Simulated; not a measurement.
System: MgS (F-43m, No. 216; start mp-13032; metastable phase). Method: HSE06 form with 10 % exact exchange (PAW).

Settings: plane-wave cutoff 460 eV, 8×8×8 k mesh, Fermi–Dirac smearing 0.01 eV, scalar-relativistic PAW data made under PBE.

Cell (relaxed with PBEsol):

```cif
data_MgS
_chemical_formula_sum 'Mg1 S1'
_space_group_name_H-M_alt 'P 1'
_space_group_IT_number 1
_cell_length_a 3.99642
_cell_length_b 3.99642
_cell_length_c 3.99642
_cell_angle_alpha 60.000
_cell_angle_beta 60.000
_cell_angle_gamma 60.000
loop_
_space_group_symop_operation_xyz
  'x, y, z'
loop_
_atom_site_label
_atom_site_type_symbol
_atom_site_fract_x
_atom_site_fract_y
_atom_site_fract_z
_atom_site_occupancy
Mg1 Mg 0.00000 0.00000 0.00000 1
S1 S 0.25000 0.25000 0.25000 1
```

Problem. What does this level give for the band gap?

Solution. 
- band gap: 3.91 eV (on the SCF k mesh) (direct)

Note: cell and atoms aren't relaxed at this level (pressure 1.0 GPa).

Static lattice: no zero-point or thermal effects.

It cost roughly 120 core-seconds of CPU time.

A start named mp-… is a Materials Project structure, which can be a computed phase never made.
